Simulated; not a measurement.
CaS: biaxial strain +2.08 %, plane normal [111], relaxed out of plane

Start from CaS in the rock salt structure (space group Fm-3m, No. 225; a = 5.7120 Å). Axes: x, y, z lie along the cube axes.

The change: biaxial strain +2.08 %, plane normal [111], relaxed out of plane (Cartesian); in-plane vectors clamped, the third vector and the atoms free.

Method: PBE (PAW, scalar-relativistic without spin-orbit coupling). Settings: 10×10×10 k-points, 0.05 eV Fermi–Dirac smearing.

The volume per atom increases by 0.63 Å³, from 23.30 Å³ to 23.93 Å³ and the space group goes from Fm-3m (No. 225) to R-3m (No. 166). The shortest interatomic distance goes up by 0.026 Å, from 2.856 Å to 2.882 Å and the energy goes up by 6.9 meV/atom. The band gap drops by 0.06 eV, from 2.38 eV to 2.32 eV and the gap character comes out as indirect, Γ → F. The smallest direct gap drops by 0.05 eV to 3.13 eV and the electron mass goes from 1.4 mₑ along k, 0.31 mₑ across (at X) to 1.4 mₑ along k, 0.32 mₑ across (at X). The hole mass comes out as 0.28 mₑ out of plane, 0.84 mₑ in plane (at Γ) and the valence-band top at Γ (three highest levels, from the VBM) goes from 0.00, 0.00, 0.00 eV to 0.00, -0.17, -0.17 eV. The out-of-plane strain amounts to -1.43 % and the ratio −ε⊥/ε∥ comes out as 0.69. The mean in-plane stress (compression positive) amounts to -2.2 GPa.

Effective masses come from finite differences of ±0.01 Å⁻¹. Along k means along the line from Γ to the band edge. Whether these cells are dynamically stable was not tested. Labels are those of the standard path for the cell's own space group.
